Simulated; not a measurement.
ZrO2 under a change: uniaxial strain ε_zz = +0.80 %

Start from ZrO₂ (space group Pca2_1, No. 29; a = 5.2569 Å, b = 5.0502 Å, c = 5.0705 Å). Axes: x, y, z lie along a, b, c of the conventional cell.

Perturbation: uniaxial strain ε_zz = +0.80 %, all other strain components held at zero; the atoms relax in the strained cell.

Calculations: PBEsol, PAW, 420 eV (without spin-orbit coupling), earlier PAW set. Γ-centred 5×5×5 mesh, Fermi–Dirac width 0.05 eV.

```tsv
quantity	base	changed	shift
volume per atom	11.22 Å³	11.31 Å³	+0.09 Å³
shortest interatomic distance	3.844 bohr	3.848 bohr	+0.004 bohr
energy relative to the base (free energy F)	0 meV/atom	+0.8 meV/atom	+0.8 meV/atom
pressure (mean of the normal stresses, compression positive)	0.00 GPa	-1.60 GPa	-1.60 GPa
band gap	3.87 eV	3.84 eV	-0.03 eV
gap character	indirect, Γ → Y	indirect, Γ → k = (0.200, 0.400, 0.400) in the run's primitive reciprocal basis	–
width of the top valence band	0.83 eV	0.84 eV	+0.01 eV
valence-band top at Γ (three highest levels, from the VBM)	0.00, -0.11, -0.25 eV	0.00, -0.10, -0.25 eV	–
largest internal atomic displacement	–	0.017 Å	–
stress (xx, yy, zz, yz, xz, xy; compression positive)	–	(-0.88, -1.01, -2.92, 0.00, 0.00, 0.00) GPa	–
```

Whether these cells are dynamically stable was not tested. This is not the structure that ZrO2 has at room temperature and ambient pressure.
